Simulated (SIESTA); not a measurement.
**Several settings converged on NaCl (Fm-3m, 2 atoms in the cell)**

```xyz
2
Lattice="0.0000 2.8285 2.8285 2.8285 0.0000 2.8285 2.8285 2.8285 0.0000" Properties=species:S:1:pos:R:3 pbc="T T T"
Na     0.0000     0.0000     0.0000
Cl     2.8285     2.8285     2.8285
```

Base method: GGA PBE, numerical atomic orbitals TZP, PseudoDojo PBE standard norm-conserving potentials (rewritten from UPF to PSML) (SIESTA).

Base settings: XC.functional = GGA; XC.authors = PBE; potentials = PseudoDojo PBE standard; PAO.BasisSize = TZP; PAO.EnergyShift = 0.01 Ry; MeshCutoff = 350 Ry; kgrid.MonkhorstPack = 8 8 8; OccupationFunction = FD; ElectronicTemperature = 116.05 K; MaxSCFIterations = 150.

**The force threshold of a relaxation**

On NaCl (I4mm, 2 atoms in the cell): one atom moved by 0.15 angstrom.

In this ladder: MD.TypeOfRun = FIRE; MD.Steps = 40.

The mesh stays at the base's, so the ladder's end is converged at best in this setting alone. The last step restores the rock-salt arrangement but leaves the whole crystal shifted against the real-space mesh. Its free energy is -1692.9218 eV per cell, against -1692.9248 eV for the undisplaced base run: an artefact of the mesh (the egg-box effect) that no tighter force threshold removes.

Only quantities that move along the ladder and can be compared are tabulated.

```csv
MD.MaxForceTol,free energy less the last step's (meV/atom),largest force left (eV/Å),relaxation steps
0.2 eV/Ang,3.04,0.1629,4
0.1 eV/Ang,0.34,0.0485,6
0.05 eV/Ang,0.34,0.0485,6
0.03 eV/Ang,0.02,0.0114,7
0.02 eV/Ang,0.02,0.0114,7
0.01 eV/Ang,0.01,0.0098,11
0.005 eV/Ang,0.00,0.0044,18
```

Coarsest MD.MaxForceTol that holds the free energy within 0.5 meV/atom of the last step, with all finer ones: 0.1 eV/Ang; the step before is off by 3.0 meV/atom.

Coarsest MD.MaxForceTol that holds the largest force left within 0.02 eV/Å of the last step, with all finer ones: 0.03 eV/Ang; the step before is off by 0.044 eV/Å.

Two neighbours can agree and both be off: 0.1 eV/Ang and 0.05 eV/Ang stop at the same relaxation step, whose largest force already meets both thresholds, yet lie about 0.34 meV/atom from the last step.

**The size of the supercell around a displaced atom**

On NaCl (Fm-3m, 4 atoms in the cell), and larger cells.

Steps: 2 x 1 x 1 supercell, one Cl atom moved by 0.02 angstrom along z; 2 x 2 x 1 supercell, one Cl atom moved by 0.02 angstrom along z; and so on, with the k-mesh thinned roughly in proportion. The displacement also moves the atom against the real-space mesh, whose effect on the forces was not converged here.

Only quantities that move along the ladder and can be compared are tabulated.

| atoms | largest change of a force by the displacement (eV/Å) |
|---|---|
| 4 | 0.0423 |
| 8 | 0.0527 |
| 16 | 0.0515 |
| 24 | 0.0525 |

Smallest size that holds the largest change of a force by the displacement within 0.005 eV/Å of the last step, with all finer ones: 8; the step before is off by 0.010 eV/Å.

On the base run: the starting cell has typed, rounded lattice constants, without a prior relaxation at this level. Its lattice was rescaled by up to half a per cent. Values carry the incompleteness of an atom-centred basis.

Left out of this page: 2 runs of the series failed or unconverged.
